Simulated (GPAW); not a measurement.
A user runs GPAW on a (001) slab of TaSi2 (cut from a parent of space group no. 180; 9 atoms in the cell) and asks whether the run is sound. The aim is a self-consistent single point with DFT PBE, plane waves, GPAW PAW datasets PBE (gpaw-data 1.0.1).

The input file:

```python
from ase import Atoms
from ase.units import GPa
from gpaw import GPAW, PW, FermiDirac

atoms = Atoms(['Ta', 'Ta', 'Ta', 'Si', 'Si', 'Si', 'Si', 'Si', 'Si'],
              cell=[[2.529467, 0.000000, 0.000000],
                    [-1.264734, 2.190583, 0.000000],
                    [0.000000, 0.000000, 10.782515]],
              scaled_positions=[[0.500000, 0.000000, 0.392619],
                                [0.500000, 0.500000, 0.500000],
                                [0.000000, 0.500000, 0.607381],
                                [0.166650, 0.333300, 0.392619],
                                [0.833350, 0.166650, 0.500000],
                                [0.666700, 0.833350, 0.607381],
                                [0.833350, 0.666700, 0.392619],
                                [0.166650, 0.833350, 0.500000],
                                [0.333300, 0.166650, 0.607381]],
              pbc=True)

calc = GPAW(mode=PW(600),
            xc='PBE',
            kpts=(3, 3, 1),
            occupations=FermiDirac(0.1),
            nbands=-13,
            convergence={'density': 1e-05, 'energy': 1e-05},
            symmetry={'symmorphic': False, 'tolerance': 0.0005},
            maxiter=60,
            txt='-')

atoms.calc = calc

energy = atoms.get_potential_energy()
print('Energy (eV):', round(energy, 6))
forces = atoms.get_forces()
print('Forces (eV/Ang):')
print(forces.round(5))
stress = atoms.get_stress()
print('Stress (GPa, Voigt):', (stress / GPa).round(4))
```

Output (repeated stretches shortened):

```
Input parameters:
  convergence: {density: 1e-05,
                energy: 1e-05}
  kpts: [3 3 1]
  maxiter: 60
  mode: {ecut: 600.0,
         name: pw}
  nbands: -13
  occupations: {fixmagmom: False,
                name: fermi-dirac,
                width: 0.1}
  symmetry: {symmorphic: False,
   [... lines left out ...]

Atomic positions and initial magnetic moments

Positions:
   0 Ta     1.264733    0.000000    4.233420    ( 0.0000,  0.0000,  0.0000)
   1 Ta     0.632366    1.095292    5.391258    ( 0.0000,  0.0000,  0.0000)
   2 Ta    -0.632367    1.095292    6.549095    ( 0.0000,  0.0000,  0.0000)
   3 Si    -0.000000    0.730121    4.233420    ( 0.0000,  0.0000,  0.0000)
   4 Si     1.897163    0.365061    5.391258    ( 0.0000,  0.0000,  0.0000)
   5 Si     0.632430    1.825522    6.549095    ( 0.0000,  0.0000,  0.0000)
   6 Si     1.264733    1.460462    4.233420    ( 0.0000,  0.0000,  0.0000)
   7 Si    -0.632430    1.825522    5.391258    ( 0.0000,  0.0000,  0.0000)
   8 Si     0.632303    0.365061    6.549095    ( 0.0000,  0.0000,  0.0000)

Unit cell:
           periodic     x           y           z      points  spacing
  1. axis:    yes    2.529467    0.000000    0.000000    15     0.1460
  2. axis:    yes   -1.264734    2.190583    0.000000    15     0.1460
  3. axis:    yes    0.000000    0.000000   10.782515    63     0.1712

  Lengths:   2.529467   2.529468  10.782515
  Angles:   90.000000  90.000000 120.000006

Effective grid spacing dv^(1/3) = 0.1615
     iter     time        total  log10-change:
                         energy   eigst   dens
iter:   1 --:--:--   721.736441
iter:   2 --:--:--   747.749435   +0.36  -0.62
iter:   3 --:--:--   788.360608   +0.68  -0.68
iter:   4 --:--:--   789.665082   -0.77  -0.90
iter:   5 --:--:--   778.701904   -0.44  -0.91
   [... 11 lines left out ...]
iter:  17 --:--:--   758.228583   -2.73  -2.21
iter:  18 --:--:--   758.232611   -3.85  -2.37
iter:  19 --:--:--   758.239092   -3.09  -2.44
iter:  20 --:--:--   758.238955   -4.30  -2.91
iter:  21 --:--:--   758.239310c  -5.26  -2.95
   [... lines left out ...]
iter:  28 --:--:--   758.237975c  -7.19  -4.19
iter:  29 --:--:--   758.237978c  -8.10c -4.23
iter:  30 --:--:--   758.237994c  -7.06  -4.26
iter:  31 --:--:--   758.237983c  -7.75c -4.40
iter:  32 --:--:--   758.237981c  -7.61c -4.46
iter:  33 --:--:--   758.237984c  -8.37c -4.49
iter:  34 --:--:--   758.237993c  -8.00c -4.50
iter:  35 --:--:--   758.237993c  -7.84c -4.54
iter:  36 --:--:--   758.237988c  -8.61c -4.75
iter:  37 --:--:--   758.237988c  -9.15c -4.90
iter:  38 --:--:--   758.237986c  -8.69c -4.94
iter:  39 --:--:--   758.237988c  -8.50c -5.06c
Converged after 39 iterations.

Dipole moment: (-0.000000, 0.000000, -0.000000) |e|*Ang

Energy contributions relative to reference atoms: (reference = -1319835.389704)

Kinetic:       +5497.055344
Potential:     -4188.762960
External:        +0.000000
XC:            -601.073986
Entropy (-ST):   -0.097354
Local:          +51.068267
SIC:             +0.000000
--------------------------
Free energy:   +758.189311
Extrapolated:  +758.237988

Showing only first 2 kpts
 Kpt  Band  Eigenvalues  Occupancy
  0    29     21.11882    2.00000
  0    30     22.52425    1.99550
  0    31     24.56050    0.00000
  0    32     24.64030    0.00000

  1    29     18.74474    2.00000
  1    30     20.52747    2.00000
  1    31     23.53730    0.03474
  1    32     24.89746    0.00000

   [... lines left out ...]
Fermi level: 23.13374
No gap
   [... lines left out ...]
  5 Si    0.03072    3.73650  127.07537
  6 Si    3.22054    1.89485 -127.07537
  7 Si   -3.61439    2.08677    0.00000
  8 Si   -0.03072   -3.73650  127.07537

Stress tensor:
   -23.814296    -0.407625     0.000000
    -0.407625   -24.284968    -0.000000
     0.000000    -0.000000   -18.324836
Stress (GPa, Voigt): [-3815.4708 -3890.8808 -2935.9624    -0.         0.       -65.3088]
```

### Question
Is this run sound? If not, what is wrong?

### Answer
The run is not sound. The fault is this: cell numbers converted the wrong way (times 0.529). 1 bohr is 0.529 Å, so a mix-up scales every length by 1.89 or 0.529 and the volume by 6.75 or 0.148. To fix it, give the lengths in the unit that the key or card expects. The run converged in 39 iterations without an error; against the sound input the free energy goes up by 91.0 eV/atom and the largest force goes from 1.030 to 218.7 eV/Å.

The sound input it was made from differs as follows (other fixes are possible):
```diff
-              cell=[[2.529467, 0.000000, 0.000000],
-                    [-1.264734, 2.190583, 0.000000],
-                    [0.000000, 0.000000, 10.782515]],
-              scaled_positions=[[0.500000, 0.000000, 0.392619],
-                                [0.500000, 0.500000, 0.500000],
-                                [0.000000, 0.500000, 0.607381],
-                                [0.166650, 0.333300, 0.392619],
-                                [0.833350, 0.166650, 0.500000],
-                                [0.666700, 0.833350, 0.607381],
-                                [0.833350, 0.666700, 0.392619],
-                                [0.166650, 0.833350, 0.500000],
-                                [0.333300, 0.166650, 0.607381]],
+              cell=[[4.780000, 0.000000, 0.000000],
+                    [-2.390000, 4.139601, 0.000000],
+                    [0.000000, 0.000000, 20.376000]],
+              positions=[[2.390000, 0.000000, 8.000005],
+                         [1.195000, 2.069800, 10.188000],
+                         [-1.195000, 2.069800, 12.375995],
+                         [0.000000, 1.379729, 8.000005],
+                         [3.585120, 0.689865, 10.188000],
+                         [1.195119, 3.449736, 12.375995],
+                         [2.390000, 2.759872, 8.000005],
+                         [-1.195120, 3.449736, 10.188000],
+                         [1.194881, 0.689865, 12.375995]],
-            maxiter=60,
+            maxiter=150,
```

With that input, the run converged in 32 iterations: free energy E − TS (from the program's reference atoms) -60.4109 eV; Fermi level (on the code's own zero) 1.00 eV; pressure averaged over the cell with its vacuum -1.48 GPa; largest force (vector length) 1.030 eV/Å (DFT PBE, plane waves, GPAW PAW datasets PBE (gpaw-data 1.0.1)).

On the sound input: the starting cell comes from a database of published, mostly measured structures (it also holds non-ambient and calculated ones), without a prior relaxation at this level. The slab is cut from that crystal, and its faces are unrelaxed. Spin-orbit coupling is off. Spin polarisation is off. Forces in this geometry exceed 1 eV/Å. Without a gap this mesh is coarse (it stands for a supercell whose shortest in-plane vector is 14 Å).
